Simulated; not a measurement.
# F_S (zinc-blende ZnS host)

Level of theory: PBE, PAW (plane waves to 420 eV). Cell: 64 sites, 2×2×2 repeats of a cell of 8 atoms; final energies on a 2×2×2 shifted mesh. Site at the start: the S site. Finite-size correction: monopole term and site-potential alignment. Dielectric constants: PBE linear response of the host. Host gap at this level: 2.01 eV. These values are not converged in cell size to better than tenths of an eV. The semilocal functional narrows the gap, so deep levels can fall outside it. Spin–orbit coupling is left out. Each state is the lowest found from its start.

Formation energies E_f are given with the Fermi level at the valence-band maximum. Chemical conditions: S-rich (Δμ(S) = 0.00 eV, Δμ(F) = -2.61 eV, bounded by ZnF2 (P4_2/mnm); only phases computed here count, gases as isolated molecules at 0 K); Zn-rich (Δμ(S) = -1.65 eV, Δμ(F) = -3.44 eV, bounded by ZnF2 (P4_2/mnm); only phases computed here count, gases as isolated molecules at 0 K). Reference phases: F: F2 molecule in a box, S: S8 molecule in a box.

Charges with a result: +1, 0, −1. Others weren't obtained, and one of them could lie lower, also by skipping a charge.

```tsv
charge	moment (μB)	largest move off a lattice site (Å)	image correction with alignment (eV)	E_f, S-rich (eV)	E_f, Zn-rich (eV)
+1	not spin-polarised	0.46	0.06	0.50	-0.32
0*	1.0	0.50	–	–	–
−1	not spin-polarised	1.13	0.27	4.33	3.51
```

* At this level the carrier isn't localised at the defect: at charge 0 electrons occupy the conduction band. Such a state is shallow or no state of the defect, and this cell gives it no level.

Flagged in the runs: a strain field that reaches the edge of the cell.
